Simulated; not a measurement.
Mg2Ge (Fm-3m): band-edge transport data

```
Mg2Ge
1.0
    0.00000     3.18342     3.18342
    3.18342     0.00000     3.18342
    3.18342     3.18342     0.00000
Mg Ge
2 1
Cartesian
  4.77513   4.77513   4.77513
  1.59171   1.59171   1.59171
  0.00000   0.00000   0.00000
```

The numbers are results of r2SCAN with spin-orbit coupling, rigid bands (plane waves, PAW), not measurements. Cell: cell and atoms relaxed with r2SCAN.

```
Item                                                                                                                                                           Result
---------------------------------------------------------------------------------------------------------------------------------------  ----------------------------
band gap                                                                                                                                                      0.38 eV
electron conductivity mass (300 K, dilute)                                                                                                                    0.27 mₑ
hole conductivity mass (300 K, dilute)                                                                                                                        0.45 mₑ
effective density of states N_c (300 K)                                                                                                                   1.1e19 cm⁻³
effective density of states N_v (300 K)                                                                                                                   2.0e19 cm⁻³
density-of-states mass, electrons                                                                                                                             0.59 mₑ
density-of-states mass, holes                                                                                                                                 0.85 mₑ
Seebeck coefficient, n-type 1e19 cm⁻³, 300 K                                                                                                                -230 μV/K
Seebeck coefficient, p-type 1e19 cm⁻³, 300 K                                                                                                                 310 μV/K
best p-type power factor at 300 K for τ = 10 fs (best axis; densities from 1e16 to 1e21 cm⁻³ tried, whether or not they can be reached)  14.9 μW/(cm·K²) at 3e20 cm⁻³
```

Rigid bands; masses and Seebeck coefficients take one relaxation time τ for all states and one kind of carrier; polarons and phonon drag are left out.
